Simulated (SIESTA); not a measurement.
SIESTA run on a (001) slab of ZrB2 (cut from a parent of space group no. 191; 6 atoms in the cell): self-consistent single point.

Method of the run: SIESTA with GGA PBE, numerical atomic orbitals DZP, PseudoDojo PBE standard norm-conserving potentials (rewritten from UPF to PSML).

The change in words: lattice scaled in the plane by 0.98. Reference geometry:
```yaml
crystal:
  lattice:
    - [3.17000, 0.00000, 0.00000]
    - [-1.58500, 2.74530, 0.00000]
    - [0.00000, 0.00000, 17.29500]
  atoms:
    - { symbol: Zr, position: [0.00000, 0.00000, 0.44897] }
    - { symbol: Zr, position: [0.00000, 0.00000, 0.65308] }
    - { symbol: B, position: [0.66667, 0.33333, 0.34692] }
    - { symbol: B, position: [0.33333, 0.66667, 0.34692] }
    - { symbol: B, position: [0.66667, 0.33333, 0.55103] }
    - { symbol: B, position: [0.33333, 0.66667, 0.55103] }
```

Reference input (self-consistent single point, DFT, GGA PBE, numerical atomic orbitals DZP, PseudoDojo PBE standard norm-conserving potentials (rewritten from UPF to PSML)): XC.functional = GGA; XC.authors = PBE; potentials = PseudoDojo PBE standard; PAO.BasisSize = DZP; PAO.EnergyShift = 0.01 Ry; MeshCutoff = 400 Ry; kgrid.MonkhorstPack = 10 10 1; OccupationFunction = FD; ElectronicTemperature = 1160.45 K; MaxSCFIterations = 150; SCF.Mixer.Method = Broyden; SCF.Mixer.Weight = 0.1. This run's input differs from it in these lines:

```diff
@@ -12,4 +12,4 @@
 %block LatticeVectors
-     3.170000000    0.000000000    0.000000000
-    -1.585000000    2.745301000    0.000000000
+     3.106600000    0.000000000    0.000000000
+    -1.553300000    2.690395000    0.000000000
      0.000000000    0.000000000   17.295000000
@@ -20,6 +20,6 @@
      0.000000000    0.000000000   11.295001305  1
-     1.585001585    0.915099418    5.999998695  2
-    -0.000001585    1.830201582    5.999998695  2
-     1.585001585    0.915099418    9.529994670  2
-    -0.000001585    1.830201582    9.529994670  2
+     1.553301553    0.896797437    5.999998695  2
+    -0.000001553    1.793597563    5.999998695  2
+     1.553301553    0.896797437    9.529994670  2
+    -0.000001553    1.793597563    9.529994670  2
 %endblock AtomicCoordinatesAndAtomicSpecies
```

Log, with long lists cut:

```
        iscf     Eharris(eV)        E_KS(eV)     FreeEng(eV)     dDmax    Ef(eV) dHmax(eV)
   scf:    1    -2910.927956    -3030.140074    -3030.180575  1.787085 -5.293976 39.809029
   scf:    2    -2356.894694    -2886.285679    -2886.338273  0.734541 -5.567143 80.229192
   scf:    3    -3025.759401    -3069.733926    -3069.852424  0.556971 -5.596436 11.753615
   scf:    4    -3058.993011    -3070.422923    -3070.564129  0.101107 -5.630706 10.553086
   scf:    5    -3057.646247    -3071.032709    -3071.153494  0.130355 -5.552740 11.585561
   [... 14 lines left out ...]
   scf:   20    -3074.727060    -3074.727060    -3074.875704  0.000014 -5.480348  0.001539
   scf:   21    -3074.727061    -3074.727060    -3074.875704  0.000010 -5.480445  0.001318
   scf:   22    -3074.727061    -3074.727061    -3074.875704  0.000009 -5.480497  0.001142
   scf:   23    -3074.727062    -3074.727061    -3074.875704  0.000010 -5.480660  0.000890
SCF Convergence by DM+H criterion
max |DM_out - DM_in|         :     0.0000101519
max |H_out - H_in|      (eV) :     0.0008898667
SCF cycle converged after 23 iterations

Using DM_out to compute the final energy and forces

siesta: E_KS(eV) =            -3074.7271

siesta: E_KS - E_eggbox =     -3074.7271

siesta: Atomic forces (eV/Ang):
     1   -0.000000   -0.000000   -0.877262
     2   -0.000000   -0.000000   -0.436374
     3   -0.000014    0.000009    0.325400
     4    0.000014   -0.000009    0.325400
     5   -0.000034    0.000020    0.331968
     6    0.000034   -0.000020    0.331968
   Tot   -0.000000    0.000000    0.001101
   Max    0.877262
   Res    0.278107    sqrt( Sum f_i^2 / 3N )
   Max    0.877262    constrained

   [... lines left out ...]
siesta: FreeEng =     -3074.875704
   [... lines left out ...]

siesta: Cell volume =        144.551283 Ang**3

siesta: Pressure (static):
siesta:                Solid            Molecule  Units
siesta:           0.00010894          0.00014706  Ry/Bohr**3
siesta:           0.01000240          0.01350283  eV/Ang**3
siesta:          16.02561746         21.63392534  kBar

siesta: Electric dipole (a.u.)  =    0.000000   -0.000000    0.358611
siesta: Electric dipole (Debye) =    0.000000   -0.000000    0.911497
```

The run converged in 23 iterations. Against the reference run the free energy rises by 3.2 meV/atom and the largest force goes from 0.951 to 0.877 eV/Å.

The starting cell has typed, rounded lattice constants, without a prior relaxation at this level. The slab is cut from that crystal, and its faces are unrelaxed. For this run, on top of that: lattice scaled in the plane by 0.98. Spin polarisation is off, though cut faces can carry moments; the slab shows no gap. Values carry the incompleteness of an atom-centred basis.

Cost on one core of a shared machine: roughly 2 min.
